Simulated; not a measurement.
Input for AlN (rock salt start, 32-atom cell) (held in this type by symmetry, stable or not):

Input:
```yaml
crystal:
  lattice:
    - [4.06904, -4.06904, -4.06904]
    - [4.06904, 4.06904, 4.06904]
    - [4.06904, -4.06904, 4.06904]
  atoms:
    - { symbol: Al, position: [0.75, 0.0, 0.75] }
    - { symbol: Al, position: [0.75, 0.25, 0.0] }
    - { symbol: Al, position: [0.5, 0.0, 0.5] }
    - { symbol: Al, position: [0.75, 0.5, 0.25] }
    - { symbol: Al, position: [0.5, 0.25, 0.75] }
    - { symbol: Al, position: [0.75, 0.75, 0.5] }
    - { symbol: Al, position: [0.25, 0.0, 0.25] }
    - { symbol: Al, position: [0.5, 0.5, 0.0] }
    - { symbol: Al, position: [0.25, 0.25, 0.5] }
    - { symbol: Al, position: [0.5, 0.75, 0.25] }
    - { symbol: Al, position: [0.25, 0.5, 0.75] }
    - { symbol: Al, position: [0.0, 0.0, 0.0] }
    - { symbol: Al, position: [0.0, 0.25, 0.25] }
    - { symbol: Al, position: [0.25, 0.75, 0.0] }
    - { symbol: Al, position: [0.0, 0.5, 0.5] }
    - { symbol: Al, position: [0.0, 0.75, 0.75] }
    - { symbol: N, position: [0.75, 0.5, 0.75] }
    - { symbol: N, position: [0.75, 0.75, 0.0] }
    - { symbol: N, position: [0.5, 0.5, 0.5] }
    - { symbol: N, position: [0.75, 0.0, 0.25] }
    - { symbol: N, position: [0.5, 0.75, 0.75] }
    - { symbol: N, position: [0.75, 0.25, 0.5] }
    - { symbol: N, position: [0.25, 0.5, 0.25] }
    - { symbol: N, position: [0.5, 0.0, 0.0] }
    - { symbol: N, position: [0.25, 0.75, 0.5] }
    - { symbol: N, position: [0.5, 0.25, 0.25] }
    - { symbol: N, position: [0.25, 0.0, 0.75] }
    - { symbol: N, position: [0.0, 0.5, 0.0] }
    - { symbol: N, position: [0.0, 0.75, 0.25] }
    - { symbol: N, position: [0.25, 0.25, 0.0] }
    - { symbol: N, position: [0.0, 0.0, 0.5] }
    - { symbol: N, position: [0.0, 0.25, 0.75] }
basis:
  ecutwfc: 420
  ecutrho_ratio: 4
  xc_grid: 2
kpoints:
  mp_grid: { grid: [5, 5, 5] }
hamiltonian:
  xc: pbe
  dispersion: none
  pseudopotentials: { kind: paw }
scf:
  n_extra_bands: 23
  occupations: { method: fermi_dirac, width: 0.05 }
output:
  forces: true
  stress: true
relax:
  f_tol: 0.03
  max_steps: 90
  cell: { stress_tol: 0.15 }
```

The numbers are results of PBE (plane waves to 420 eV, PAW), not measurements. Spin–orbit coupling is left out. Its k-point mesh 5×5×5, Fermi–Dirac width 0.05 eV.

Question: What does the end of the output print (band table and long remarks left out, numbers rounded to eight decimals)?

Answer: 
```
SCF converged after 3 iterations
Free energy (F): -14782.667175 eV
Harris-Foulkes:  -14782.667175 eV  (|F-HF|=1.71e-10)
Internal energy: -14782.667175 eV  (E = F + TS)
E sigma→0 (E₀):  -14782.667175 eV
Fermi energy:    13.204732 eV
--- Per-component energies (eV) ---
  E_band       = 595.780819
  E_kinetic    = 2592.591573
  E_local      = -2737.946155  (includes V_loc(G=0)·N_el)
  E_nonlocal   = 865.617580
  E_hartree    = 997.092728
  E_xc         = -1646.847463
  E_vxc        = -1753.150788  (∫ρ·V_xc dr)
  E_paw        = -9515.393137  (= ΣΔE_a)
  E_vpaw       = -365.518768  (= ΣTr[D̂ρ^β])
  E_aug_tail   = 0.001563  (compensation charges beyond the density's cutoff)
  E_ewald      = -5337.783863
  E_smearing   = 0.000000  (= −TS)
  E_closure    = 0.000000  (closes the sum)
  Σ components = -14782.667175   (vs F -14782.667175, Δ=0.00e0)
--- Forces (eV/Å), atoms counted from 1 ---
  atom   1  Al     0.00000000    0.00000000    0.00000000
  atom   2  Al     0.00000000    0.00000000     0.00000000
  atom   3  Al     0.00000000     0.00000000    0.00000000
  atom   4  Al     0.00000000    0.00000000     0.00000000
  atom   5  Al     0.00000000    0.00000000     0.00000000
  atom   6  Al     0.00000000     0.00000000     0.00000000
  atom   7  Al    0.00000000    0.00000000    0.00000000
  atom   8  Al    0.00000000    0.00000000     0.00000000
  atom   9  Al     0.00000000    0.00000000    0.00000000
  atom  10  Al    0.00000000    0.00000000     0.00000000
  atom  11  Al     0.00000000     0.00000000     0.00000000
  atom  12  Al     0.00000000    0.00000000    0.00000000
  atom  13  Al     0.00000000    0.00000000     0.00000000
  atom  14  Al     0.00000000    0.00000000     0.00000000
  atom  15  Al     0.00000000    0.00000000    0.00000000
  atom  16  Al    0.00000000    0.00000000    0.00000000
  atom  17  N     0.00000000    0.00000000     0.00000000
  atom  18  N     0.00000000    0.00000000    0.00000000
  atom  19  N      0.00000000     0.00000000    0.00000000
  atom  20  N     0.00000000     0.00000000    0.00000000
  atom  21  N      0.00000000     0.00000000     0.00000000
  atom  22  N     0.00000000     0.00000000     0.00000000
  atom  23  N      0.00000000     0.00000000     0.00000000
  atom  24  N      0.00000000    0.00000000    0.00000000
  atom  25  N     0.00000000     0.00000000    0.00000000
  atom  26  N     0.00000000    0.00000000     0.00000000
  atom  27  N      0.00000000    0.00000000    0.00000000
  atom  28  N     0.00000000    0.00000000     0.00000000
  atom  29  N      0.00000000     0.00000000     0.00000000
  atom  30  N     0.00000000    0.00000000    0.00000000
  atom  31  N     0.00000000     0.00000000    0.00000000
  atom  32  N     0.00000000    0.00000000     0.00000000
  max |Σ_I F_I| component: 1.36e-26 eV/Å
--- Stress (GPa, compression-positive) ---
        0.145418       0.000000      0.000000
       0.000000       0.145418       0.000000
       0.000000      0.000000       0.145418
  P = ⅓ Tr σ = 0.1454 GPa (1.454 kbar)
--- Relaxed structure (2 steps of the walk, 2 accepted, 1 SCFs on fresh bases) ---
  F+E_penalty+E_count = -14782.66717461 eV   max|allowed force component| = 5.744e-27 eV/Å   (the final SCF, on the basis selected at the relaxed cell)
  cell:  # Å, volume = 269.6315 Å³
    - [4.06977321, -4.06977321, -4.06977321]
    - [4.06977321, 4.06977321, 4.06977321]
    - [4.06977321, -4.06977321, 4.06977321]
  atoms:
    - { symbol: Al, position: [0.75, 0.0, 0.75] }
    - { symbol: Al, position: [0.75000000, 0.25000000, 0.0] }
    - { symbol: Al, position: [0.50000000, 0.0, 0.50000000] }
    - { symbol: Al, position: [0.75, 0.5, 0.25] }
    - { symbol: Al, position: [0.5, 0.25000000, 0.75000000] }
    - { symbol: Al, position: [0.75000000, 0.75000000, 0.50000000] }
    - { symbol: Al, position: [0.25000000, 0.0, 0.25000000] }
    - { symbol: Al, position: [0.50000000, 0.50000000, 0.0] }
    - { symbol: Al, position: [0.25000000, 0.25000000, 0.50000000] }
    - { symbol: Al, position: [0.5, 0.75, 0.25] }
    - { symbol: Al, position: [0.25000000, 0.5, 0.75000000] }
    - { symbol: Al, position: [0.0, 0.0, 0.0] }
    - { symbol: Al, position: [0.0, 0.25000000, 0.25000000] }
    - { symbol: Al, position: [0.25000000, 0.75000000, 0.0] }
    - { symbol: Al, position: [0.0, 0.50000000, 0.50000000] }
    - { symbol: Al, position: [0.0, 0.75, 0.75] }
    - { symbol: N, position: [0.75000000, 0.50000000, 0.75] }
    - { symbol: N, position: [0.75, 0.75, 0.0] }
    - { symbol: N, position: [0.50000000, 0.50000000, 0.50000000] }
    - { symbol: N, position: [0.75000000, 0.0, 0.25000000] }
    - { symbol: N, position: [0.50000000, 0.75000000, 0.75] }
    - { symbol: N, position: [0.75, 0.25000000, 0.5] }
    - { symbol: N, position: [0.25000000, 0.50000000, 0.25000000] }
    - { symbol: N, position: [0.50000000, 0.0, 0.0] }
    - { symbol: N, position: [0.25000000, 0.75, 0.5] }
    - { symbol: N, position: [0.50000000, 0.25000000, 0.25000000] }
    - { symbol: N, position: [0.25000000, 0.0, 0.75000000] }
    - { symbol: N, position: [0.0, 0.50000000, 0.0] }
    - { symbol: N, position: [0.0, 0.75000000, 0.25000000] }
    - { symbol: N, position: [0.25000000, 0.25000000, 0.0] }
    - { symbol: N, position: [0.0, 0.0, 0.50000000] }
    - { symbol: N, position: [0.0, 0.25000000, 0.75000000] }
```

Cost: about 70 core-seconds (a rough figure).
